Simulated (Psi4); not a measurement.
Psi4 1.11, TPSS/def2-svpd: Cr(O)(NH)(F)(OSiH3) ([NH]=[Cr](=[O])([F])[O][SiH3]), 10 atoms. The geometry is a generated start, not checked to be a minimum at this level.

```json
{
 "task": "gradient",
 "method": "tpss",
 "basis": "def2-svpd",
 "memory": "7 GB",
 "scf_type": "df (default)",
 "guess": "auto, which took SAD (default)",
 "diis_max_vecs": "10 (default)",
 "scf_initial_accelerator": "adiis (default)",
 "e_convergence": "1e-08 (default)",
 "d_convergence": "1e-08 (default)",
 "basis functions (reference run)": "179",
 "grid points (reference run)": "1837678"
}
```

```xyz
10

Cr    -0.7891     1.1043    -0.0910
O     -0.0409     2.3467     0.4666
N     -0.9441     1.1748    -1.7158
H     -0.9024     1.4838    -2.6784
F     -2.3767     1.0296     0.5329
O      0.0608    -0.3102     0.2657
Si     1.0777    -1.4983     0.7298
H      1.5812    -1.1302     2.0588
H      2.1080    -1.5090    -0.3146
H      0.2254    -2.6915     0.7459
```

Differences are taken against the run with dft_radial_points = 200, dft_spherical_points = 974, dft_pruning_scheme = none (default); no run here is proven converged. One run each, on a shared machine, so no times are given.

Settings tried, all else as in the reference:
- dft_radial_points = 99, dft_spherical_points = 590, dft_pruning_scheme = robust
- dft_radial_points = 75 (default), dft_spherical_points = 302 (default)
- dft_radial_points = 75 (default), dft_spherical_points = 302 (default), dft_pruning_scheme = robust
- dft_radial_points = 35, dft_spherical_points = 110
- dft_radial_points = 75 (default), dft_spherical_points = 302 (default), dft_pruning_scheme = treutler
- dft_radial_points = 99, dft_spherical_points = 590
- dft_radial_points = 150, dft_spherical_points = 770
- dft_radial_points = 99, dft_spherical_points = 590, dft_pruning_scheme = treutler
- dft_radial_points = 50, dft_spherical_points = 194
- dft_radial_points = 75 (default), dft_spherical_points = 434
- dft_radial_points = 25, dft_spherical_points = 50

**Question.** Sort the settings: which keep to the reference within 10 meV/atom in energy, 100 meV/Å in forces (largest component), and which don't?

**Answer.** Within it: dft_radial_points = 150, dft_spherical_points = 770; dft_radial_points = 99, dft_spherical_points = 590; dft_radial_points = 99, dft_spherical_points = 590, dft_pruning_scheme = robust; dft_radial_points = 75 (default), dft_spherical_points = 302 (default), dft_pruning_scheme = robust; dft_radial_points = 75 (default), dft_spherical_points = 302 (default); dft_radial_points = 75 (default), dft_spherical_points = 434; dft_radial_points = 50, dft_spherical_points = 194. Outside: dft_radial_points = 75 (default), dft_spherical_points = 302 (default), dft_pruning_scheme = treutler; dft_radial_points = 99, dft_spherical_points = 590, dft_pruning_scheme = treutler; dft_radial_points = 35, dft_spherical_points = 110; dft_radial_points = 25, dft_spherical_points = 50.

| setting | grid points | energy against the reference | difference in forces (largest component) |
|---|---|---|---|
| the reference | 1837678 | — | — |
| dft_radial_points = 150, dft_spherical_points = 770 | 1094623 | +0.0062 meV/atom | 1.9 meV/Å |
| dft_radial_points = 99, dft_spherical_points = 590 | 556383 | +0.0083 meV/atom | 4.1 meV/Å |
| dft_radial_points = 99, dft_spherical_points = 590, dft_pruning_scheme = robust | 390145 | +0.015 meV/atom | 4.1 meV/Å |
| dft_radial_points = 75 (default), dft_spherical_points = 302 (default), dft_pruning_scheme = robust | 149062 | +0.22 meV/atom | 16 meV/Å |
| dft_radial_points = 75 (default), dft_spherical_points = 302 (default) | 216662 | +0.28 meV/atom | 17 meV/Å |
| dft_radial_points = 75 (default), dft_spherical_points = 434 | 311160 | +0.048 meV/atom | 20 meV/Å |
| dft_radial_points = 50, dft_spherical_points = 194 | 94130 | +2.0 meV/atom | 55 meV/Å |
| dft_radial_points = 75 (default), dft_spherical_points = 302 (default), dft_pruning_scheme = treutler | 120022 | −5.9 meV/atom | 310 meV/Å |
| dft_radial_points = 99, dft_spherical_points = 590, dft_pruning_scheme = treutler | 291985 | −6.1 meV/atom | 330 meV/Å |
| dft_radial_points = 35, dft_spherical_points = 110 | 37465 | +44 meV/atom | 180 meV/Å |
| dft_radial_points = 25, dft_spherical_points = 50 | 12195 | −180 meV/atom | 740 meV/Å |

Total energies are compared; such shifts often cancel in part in energy differences. The gradients leave out the derivatives of the grid weights. No test of the SCF solution's stability was run. The tolerance is a choice made for this comparison.
